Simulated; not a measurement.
# By hand: formation energy of Li4C23 (Pm-3n) from the elements

We look at the formation energy of Li4C23 (Pm-3n) from the elements. Reaction: 4 Li (bcc) + 23 C (graphite) → Li4C23 (Pm-3n). Negative: the products are lower in energy. The value is per atom of the solid.

Li4C23 (Pm-3n), 54 atoms in the cell; this is a structure built by hand that this text hasn't matched to a measured one. Conventional cell: a = b = c = 6.7899 Å, α = β = γ = 90.00°.

Method: PAW, neutral cells at 0 K with nuclei at rest, on structures from PBE+D3(BJ). The program runs with its default PAW set. Other levels take these structures. The lattices are those relaxed with PBE+D3(BJ), so at other levels the solids can be strained. Larger cells are relaxed from a start prepared with the learned potential CHGNet, on a coarser mesh till forces fall under 0.03 eV/Å, which some starts already meet. A dispersion term (D3(BJ), or D4 for r2SCAN) was computed beside these levels and is taken off wherever the name lacks it.

Total energies of the cells in eV, at zero smearing width. They compare only within one column; the weights balance every element.

```
cell            atoms  weight           PBE
--------------  -----  ------  ------------
Li4C23 (Pm-3n)     54      +1  -13151.19911
Li (bcc)            1      −8    -204.67771
C (graphite)        4   −23/2   -1003.71719
```

PBE: (-13151.19911) − 8 × (-204.67771) − 23/2 × (-1003.71719) = 28.970 eV; dividing by 54 atoms gives 0.54 eV/atom.

What follows from the PBE value: A formula unit of Li4C23 has 27 atoms, so it forms with 0.5365 × 27 = 14.486 eV, or 1397.7 kJ/mol at 96.485 kJ/mol per eV.
